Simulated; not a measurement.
Cu: Li interstitial (started 1.55 Å from the nearest host atom), symmetric start

The reference is a 12-atom supercell of Cu in the fcc (Cu type) structure (space group Fm-3m, No. 225; a = 3.577 Å) at its relaxed geometry.

Perturbation: a neutral Li interstitial (started 1.55 Å from the nearest host atom), symmetric start, atoms relaxed at fixed cell.

Level of theory: r2SCAN, scalar-relativistic without spin-orbit coupling. k-mesh 8×6×8 (Γ-centred); smearing 0.05 eV (Fermi–Dirac).

The host atom nearest to the Li moves the most, straight away from it, and the final site of the added atom comes out as 13 Cu at 1.78–3.05 Å.

Final structure:

```
CELL_PARAMETERS angstrom
      0.00000     3.57675     3.57675
      3.57675    -3.57675     3.57675
      3.57675     3.57675     0.00000
ATOMIC_POSITIONS crystal
  Cu 0.00000 0.89729 0.00000
  Cu 0.99968 0.01612 0.50016
  Cu 0.18254 0.37392 0.18254
  Cu 0.18254 0.37392 0.63492
  Cu 0.33333 0.70846 0.33333
  Cu 0.35985 0.65434 0.82007
  Cu 0.50016 0.01612 0.99968
  Cu 0.50016 0.01612 0.50016
  Cu 0.63492 0.37392 0.18254
  Cu 0.66667 0.32581 0.66667
  Cu 0.82007 0.65434 0.35985
  Cu 0.82007 0.65434 0.82007
  Li 0.00000 0.18533 0.00000
```

Cost of the whole job for the changed cell (relaxation, final SCF and bands): roughly 40 core-minutes.

The cell is small, so the values are those of an ordered compound at a high defect concentration; dilute-limit values will differ. The defect started on the symmetric site and kept its symmetry, so it may sit on a saddle. The final runs are not spin-polarised. The defect cell is not spin-polarised.
